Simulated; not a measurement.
Base system: GaSb in the zinc blende structure (space group F-43m, No. 216; a = 6.214 Å).

(Cell as relaxed with PBE.)

Levels (PAW, earlier PAW set): PBE (420 eV, without spin-orbit coupling); PBEsol (420 eV, without spin-orbit coupling).

Each level relaxes its own structure.

| quantity | PBE | PBEsol |
|---|---|---|
| volume per atom | 29.99 Å³ | ? |
| lattice parameter a | 6.214 Å | ? |
| band gap | zero | ? |

Question: Predict the PBEsol column.

Answer: 
- volume per atom, PBEsol: 28.54 Å³
- lattice parameter a, PBEsol: 6.112 Å
- band gap, PBEsol: zero to within 0.01 eV

PBE's volume per atom lies 1.45 Å³ above PBEsol's (5.1 %); PBE's lattice parameter a lies 0.102 Å above PBEsol's (1.7 %); the two agree on the band gap. Neither level is exact; PBEsol is the comparison here, not a measurement.

With Sb present, leaving out spin-orbit coupling can change the band edges. Stability against distortions was not tested. The final runs are not spin-polarised. Real GaSb is a semiconductor with a clear gap: the vanishing gap here is a miss of these two semilocal functionals, not a property of the material.
